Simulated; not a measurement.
# MoS$_{2}$ at 300 K

System: MoS2 (2H layers), cell Mo32S64, begun in the crystal structure [in the run: it stayed crystalline; mean temperature 300 K (target 300 K); density 4.99 g/cm³].

Method: PBE + D3(BJ) (plane waves, PAW).

- number of atoms: 96
- time step: 2.0 fs; target pressure 0 GPa
- sampled time: 2.0 ps (NVE); in preparation the cell's angles were held
- plane-wave cutoff: 420 eV
- k-points: Γ only
- Fermi-Dirac width: 0.026 eV
- spin: not polarised; no spin-orbit coupling

```yaml
mean_temperature: 300 K
mean_pressure: -0.16 ± 0.01 GPa
volume_per_atom: 17.8 Å³
density: 4.99 g/cm³
first peak of g(Mo-Mo): 3.15 Å, height 16.2
first peak of g(Mo-S): 2.41 Å, height 16.4
first minimum of g(Mo-S): near 3.2 Å (within a stretch where g is nil)
first peak of g(S-S): 3.15 Å, height 7.2
coordination of Mo (bonds up to Mo-S 3.18 Å): 6.00 (6-fold 100 %)
coordination of S (bonds up to Mo-S 3.18 Å): 3.00 (3-fold 100 %)
Mo-S-Mo angle: mean 82°, spread 2°, most frequent near 82°
S-Mo-S angle: mean 103°, spread 26°, most frequent near 82°
state: no diffusion is seen within 2.0 ps, and the crystal keeps its order
mean vibrational (phonon) frequency: 8.8 THz
list of vibrational (phonon) peaks (above a quarter of the tallest; of peaks within two resolution widths the taller alone): 5.3, 11.2 THz (resolution 1.0 THz)
Kohn-Sham gap at the supercell's Γ point, along the run: mean 0.88 eV, spread 0.02, from 0.84 to 0.92 eV
```

Preparation at the same level, by Langevin dynamics: warm 0.08 ps from 600 K to 300 K; settle 0.47 ps at 300 K, volume free; hold 0.12 ps at 300 K. A crystal that survives a few picoseconds in a small periodic cell needn't be the stable phase at this temperature. On the run's last frame a denser k-mesh moved the forces by 0.015 eV/Å rms, the static pressure by -0.40 GPa and the free energy by -16 meV/atom, which is about how far such values are converged. Warnings of the run: stress scf threshold loose, symmetry auto disabled.

The cell is small and the run short, so the averages carry size and sampling errors.
